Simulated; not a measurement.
## (Al,Si)(P,Si): AlPSi₂

A 32-atom cell of (Al,Si)(P,Si) started in the zinc blende structure, site fractions Al 0.500, Si 0.500, P 0.500, Si 0.500, short-range order -0.12 among the nearest mixed sites of the first mixed sublattice (0 is random, a negative value favours unlike neighbours), space group P1 at the end.

The mixing enthalpy is taken against the end members in the zinc blende type, relaxed in the same cell and mesh.

Calculation: PBE (plane waves to 420 eV, PAW). Spin–orbit coupling is left out; PBE gaps are too small against experiment. Its k-point mesh 3×3×3, Fermi–Dirac width 0.01 eV.

| Quantity | Result |
|---|---|
| volume per atom | 20.88 Å³ |
| Si–Si bonds (within 1.22 times the sum of covalent radii) | 2.368 Å on average, from 2.333 to 2.462 (19) |
| Al–P bonds (within 1.22 times the sum of covalent radii) | 2.415 Å on average, from 2.381 to 2.475 (19) |
| P–Si bonds (within 1.22 times the sum of covalent radii) | 2.330 Å on average, from 2.295 to 2.403 (13) |
| Al–Si bonds (within 1.22 times the sum of covalent radii) | 2.424 Å on average, from 2.405 to 2.461 (13) |
| mixing enthalpy per site of the first mixed sublattice | 308 meV |
| departure of the mean lattice parameter from Vegard's line | +0.3 % |
| PBE gap over the mesh and listed points off it | 0.51 eV |

```yaml
crystal:
  lattice:
    - [-5.49473, 5.49904, 5.52347]
    - [5.49693, -5.50213, 5.52872]
    - [5.49343, 5.50082, -5.52654]
  atoms:
    - { symbol: Si, position: [0.99932, 0.25488, 0.75062] }
    - { symbol: Si, position: [0.99933, 0.49700, 0.50096] }
    - { symbol: Al, position: [0.00437, 0.75398, 0.25631] }
    - { symbol: Si, position: [0.25005, 0.00544, 0.75048] }
    - { symbol: Al, position: [0.00291, 0.00134, 0.00040] }
    - { symbol: Al, position: [0.25270, 0.25347, 0.49915] }
    - { symbol: Si, position: [0.24422, 0.49888, 0.25556] }
    - { symbol: Si, position: [0.49757, 0.74217, 0.74805] }
    - { symbol: Si, position: [0.24825, 0.74527, 0.99880] }
    - { symbol: Al, position: [0.50020, 0.99963, 0.50466] }
    - { symbol: Al, position: [0.49919, 0.24719, 0.24379] }
    - { symbol: Si, position: [0.76022, 0.50561, 0.75029] }
    - { symbol: Al, position: [0.50050, 0.50315, 0.99870] }
    - { symbol: Al, position: [0.75399, 0.75342, 0.50097] }
    - { symbol: Si, position: [0.73950, 0.99297, 0.24580] }
    - { symbol: Al, position: [0.74464, 0.24476, 0.99709] }
    - { symbol: P, position: [0.24083, 0.49874, 0.00248] }
    - { symbol: Si, position: [0.24828, 0.74628, 0.74865] }
    - { symbol: P, position: [0.25472, 0.00698, 0.50964] }
    - { symbol: P, position: [0.49333, 0.24868, 0.99083] }
    - { symbol: P, position: [0.25333, 0.25651, 0.24780] }
    - { symbol: Si, position: [0.51019, 0.50234, 0.74886] }
    - { symbol: Si, position: [0.49679, 0.74317, 0.50181] }
    - { symbol: Si, position: [0.74192, 0.98820, 0.99666] }
    - { symbol: Si, position: [0.49223, 0.99077, 0.24604] }
    - { symbol: P, position: [0.75904, 0.26254, 0.75287] }
    - { symbol: P, position: [0.75989, 0.50141, 0.50329] }
    - { symbol: P, position: [0.00720, 0.74576, 0.99703] }
    - { symbol: P, position: [0.75027, 0.75440, 0.24932] }
    - { symbol: Si, position: [0.00742, 0.01078, 0.75241] }
    - { symbol: Si, position: [0.99221, 0.24735, 0.49784] }
    - { symbol: Si, position: [0.99539, 0.49692, 0.25287] }
```
